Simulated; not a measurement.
Start from TaRu (space group P4/mmm, No. 123; a = 3.025 Å, c = 3.386 Å).

One thing is altered: Re takes the place of Ta on all its sites, then cell and atoms are relaxed.

Levels (PAW): PBEsol (420 eV, scalar-relativistic without spin-orbit coupling); PBEsol+SOC (420 eV, with spin-orbit coupling).

The geometry is relaxed with PBEsol. ReRu stays in P4/mmm but ends at a = 2.701 Å, c = 3.822 Å: the parent's nearly body-centred packing has become nearly face-centred cubic, with Re and Ru in alternating layers.

```
Quantity           Value
---------------  -------
PBEsol pressure  0.0 GPa
```

### Question
How does going to PBEsol+SOC change the pressure?

### Answer
The pressure goes from zero to 0.3 GPa.

Single points use the geometry relaxed with PBEsol. Differences between runs with and without spin-orbit coupling are approximate. Stability against distortions was not tested. As relaxed here, ReRu is a hypothetical phase, not in the database extracts checked. The runs without spin-orbit coupling are not spin-polarised.
